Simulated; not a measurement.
# (Pb,Sn)Se: PbSn7Se8

A 32-atom cell of (Pb,Sn)Se started in the rock salt structure, site fractions Pb 0.125, Sn 0.875, short-range order -0.05 in the first shell of the mixed sites (0 is random, a negative value favours unlike neighbours), space group Fmmm at the end, an ordered arrangement that its symmetry holds.

The mixing enthalpy is taken against the end members in the rock salt type (which need not be the stable form of SnSe), relaxed in the same cell and mesh, with SnSe held in the symmetric form, which may not be a minimum.

Method: PBE (plane waves to 420 eV, PAW). Scalar-relativistic, without spin–orbit coupling; with elements this heavy it can move edges by tenths of an eV. Its k-point mesh 3×3×3, Fermi–Dirac width 0.01 eV.

The volume per atom is 28.18 Å³ and the Se–Sn bonds is 3.038 Å on average, from 3.001 to 3.050 (84). The Pb–Se bonds is 3.080 Å on average, from 3.078 to 3.083 (12) and the mixing enthalpy per site of the mixed sublattice is 3 meV. The departure of the mean lattice parameter from Vegard's line is under 0.15 %, inside the noise of the relaxations.

```yaml
crystal:
  lattice:
    - [-6.08638, 6.08638, 6.08583]
    - [6.08638, -6.08638, 6.08583]
    - [6.08535, 6.08535, -6.08583]
  atoms:
    - { symbol: Sn, position: [0.99974, 0.25037, 0.75011] }
    - { symbol: Sn, position: [0.99971, 0.49913, 0.50000] }
    - { symbol: Pb, position: [0.99984, 0.74984, 0.24968] }
    - { symbol: Pb, position: [0.25016, 0.00016, 0.75032] }
    - { symbol: Sn, position: [0.99971, 0.00029, 0.00000] }
    - { symbol: Sn, position: [0.25029, 0.25087, 0.50000] }
    - { symbol: Sn, position: [0.25026, 0.49963, 0.24989] }
    - { symbol: Sn, position: [0.50037, 0.74974, 0.75011] }
    - { symbol: Sn, position: [0.25029, 0.74971, 0.00000] }
    - { symbol: Sn, position: [0.50087, 0.00029, 0.50000] }
    - { symbol: Sn, position: [0.50030, 0.25030, 0.25060] }
    - { symbol: Sn, position: [0.74970, 0.49970, 0.74940] }
    - { symbol: Sn, position: [0.49971, 0.50029, 0.00000] }
    - { symbol: Sn, position: [0.74913, 0.74971, 0.50000] }
    - { symbol: Sn, position: [0.74963, 0.00026, 0.24989] }
    - { symbol: Sn, position: [0.75029, 0.24971, 0.00000] }
    - { symbol: Se, position: [0.49999, 0.74999, 0.24999] }
    - { symbol: Se, position: [0.50304, 0.99998, 0.00303] }
    - { symbol: Se, position: [0.50305, 0.25305, 0.74998] }
    - { symbol: Se, position: [0.74695, 0.49695, 0.25002] }
    - { symbol: Se, position: [0.50000, 0.50000, 0.50000] }
    - { symbol: Se, position: [0.74696, 0.75002, 0.99697] }
    - { symbol: Se, position: [0.75001, 0.00001, 0.75001] }
    - { symbol: Se, position: [0.99999, 0.24999, 0.24999] }
    - { symbol: Se, position: [0.75000, 0.25000, 0.50000] }
    - { symbol: Se, position: [0.00002, 0.49696, 0.99697] }
    - { symbol: Se, position: [0.99692, 0.74692, 0.74998] }
    - { symbol: Se, position: [0.25308, 0.00308, 0.25002] }
    - { symbol: Se, position: [0.99689, 0.00311, 0.50000] }
    - { symbol: Se, position: [0.24998, 0.25304, 0.00303] }
    - { symbol: Se, position: [0.25001, 0.50001, 0.75001] }
    - { symbol: Se, position: [0.25311, 0.74689, 0.50000] }
```
